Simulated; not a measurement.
B vacancy + Te on the P site (V_B+Te_P) in zinc-blende BP: one set of geometries, relaxed with PBE, evaluated (PAW, plane waves to 420 eV, 500 eV under r2SCAN) with PBE, r2SCAN.

Set-up: 64-site cell; 2×2×2 shifted k-points; start: the B site; P 1.97 Å away; no spin–orbit coupling; the neutral defect is a spin triplet (total moment 2 μB), with its spin spread out rather than held on one atom; energies good to tenths of an eV; relaxed from one start, so a lower configuration may exist.

```
quantity                                                                           PBE  r2SCAN
--------------------------------------------------------------------------------  ----  ------
host gap (eV)                                                                     1.25       ?
neutral formation energy against alpha boron, black phosphorus, trigonal Te (eV)  5.20       ?
largest moment on one atom at charge 0 (μB)                                       0.11       ?
```

### Question
Given the lower rungs, what does r2SCAN give?

### Answer

- host gap (eV), r2SCAN: 1.42
- neutral formation energy against alpha boron, black phosphorus, trigonal Te (eV), r2SCAN: 5.50
- largest moment on one atom at charge 0 (μB), r2SCAN: 0.12

The program is a code for electronic structure.
